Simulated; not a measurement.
Consider Ti vacancy in TiAl3 (I4/mmm), neutral cell. These are PBE, PAW (plane waves to 420 eV) values and carry that method's errors.

Settings: 72 host sites, the relaxed PBE lattice, a 2×2×2 k-point mesh shifted by half a step, smearing 0.10 eV, spin-restricted, no image-charge correction. Energies are static. Forms of the defect that were not tried may lie lower.

Barriers: single points on a 3×3×4 k-point mesh shifted by half a step at the bands' geometries (they differ from the bands' own by up to 0.09 eV, and are uncertain by about as much).

A. a nearby Ti atom hops onto the vacant site; the atom moves 3.85 Å along (-1.00, 0.00, 0.00) of the unit cell; the moving atom starts with neighbours 4 Al at 2.72, 8 Al at 2.88 Å and ends with 4 Al at 2.72, 8 Al at 2.88 Å; saddle order not checked, on a symmetry element.
B. Al moves across to the other sublattice, leaving an antisite beside a new vacancy; the atom moves 2.91 Å along (0.00, -0.50, -0.25) of the unit cell; from a vacant Ti site with 12 nearest neighbours to a vacant Al site with 12 nearest neighbours, Al on the Ti site 2.89 Å away; the moving atom starts with neighbours 2 Al at 2.70, 2 Al at 2.78, 3 Al at 2.84, Al at 2.89; 2 Ti at 2.86, Ti at 2.88 Å and ends with 2 Al at 2.74, 2 Al at 2.77, 2 Al at 2.90, 2 Al at 2.92, 3 Al at 2.94 Å; saddle order not checked, on a symmetry element.

A band can be held on a symmetry element, so unchecked saddle points there may be too high.

Q: Put the candidates in order of forward barrier, lowest first, for PBE, PAW.

A: B (2.14 eV), A (5.84 eV)
